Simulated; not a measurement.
A junction of SrZrO3 and BaHfO3 (cubic perovskite type) with the (001) plane, the lattice of KTaO3, plain interfaces has a valence offset of -0.20 eV and a conduction offset of +0.04 eV (BaHfO3 less SrZrO3; cell of 4/4 layers).

Plane-wave PAW runs of the program at 420 eV without spin–orbit coupling: superlattices relaxed at PBE give the line-up of the potential, and HSE06 the edges of the strained bulks, on coarser meshes and at the points of PBE's edges. Conduction edges are the lowest valleys, and lattices are PBE's, which mostly lie over measured ones. Materials are held in the type named, stable or not.

The perovskites are held untilted by symmetry.

The pair is picked from cases where an offset moves by 0.05 eV or more; larger jumps than 0.2 eV per 1 % of strain, or 0.6 eV, are left out as doubtful line-ups.

Problem. How do they change on going to the lattice of SrZrO3, all else kept?

Solution. The valence offset stays within 0.05 eV, at -0.17 eV, and the conduction offset moves by +0.10 eV to +0.14 eV.
